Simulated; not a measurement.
# SrCl2 under a change: tensor shear ε_xy = +0.57 %

Take SrCl2 in the fluorite structure (space group Fm-3m, No. 225; a = 7.041 Å) as the base. Axes: x, y, z lie along the cube axes.

Modification: a pure shear with ε_xy = ε_yx = 0.0057, atoms relaxed at fixed cell.

The values are results of PBE (plane waves to 420 eV, PAW, no spin-orbit coupling), not measurements. Settings: 8×8×8 k-points, 0.05 eV Fermi–Dirac smearing.

| quantity | base | changed | shift |
|---|---|---|---|
| volume per atom | 29.09 Å³ | 29.09 Å³ | 0.00 Å³ |
| space group | Fm-3m (No. 225) | Immm (No. 71) | – |
| energy relative to the base (free energy F) | 0 meV/atom | +0.1 meV/atom | +0.1 meV/atom |
| pressure (mean of the normal stresses, compression positive) | 0.00 GPa | 0.01 GPa | +0.003 GPa |
| band gap | 5.24 eV | 5.24 eV | 0.00 eV |
| gap character | – | indirect, X → Γ | – |
| smallest direct gap | 5.52 eV | 5.52 eV | 0.00 eV |
| electron mass | 0.38 mₑ (at Γ) | 0.38 mₑ (at Γ) | – |
| stress (xx, yy, zz, yz, xz, xy; compression positive) | – | (0.01, 0.01, 0.01, 0.00, 0.00, -0.10) GPa | – |

The cells carry an imposed strain or load. Masses are band curvatures over ±0.01 Å⁻¹ around the edge. Stability against distortions was not tested. Labels are those of the standard path for the cell's own space group.

The program is a quantum-chemistry and plane-wave code.
